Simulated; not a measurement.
Surface: alpha-Al2O3(0001), fully hydroxylated, (sqrt3 x sqrt3)R30 cell, 3 oxygen layers, lowest OH layer fixed; cell 8.3 x 8.3 Å at 120°; about 4 Å thick over its heavy atoms, 18 atoms held. Computed with PBE-D3(BJ) (plane waves to 420 eV, PAW). Sampling: 1x1x1 k points. Some slab states, those with an expected open shell, are spin-polarised and the others are not. Results hold for this slab, coverage and mesh. No zero-point or entropy terms are included. Relaxed states are local minima reached from one prepared geometry each.

One F a cell is brought to alpha-Al2O3(0001). Relaxed result near the molecule:

```
atom    x (Å)  y (Å)  z (Å)
-----  ------  -----  -----
O(3)   -3.895  4.170  6.159
O(6)   -1.565  5.332  6.181
H(50)  -3.157  7.073  6.363
H(51)  -3.562  4.340  7.061
H(54)  -2.025  5.325  7.562
F(a0)  -2.484  5.225  8.442
```

What is the energy change on arrival against the free F and the slab before, and how much of it is dispersion?

-2.05 eV (negative: bound); the D3 term gives -0.04 eV of it, the free F being spin-polarised. Bonds to the surface: H(54)-F(a0) 1.00 Å. A bond of the molecule or of the site has already stretched, broken or formed on arrival.
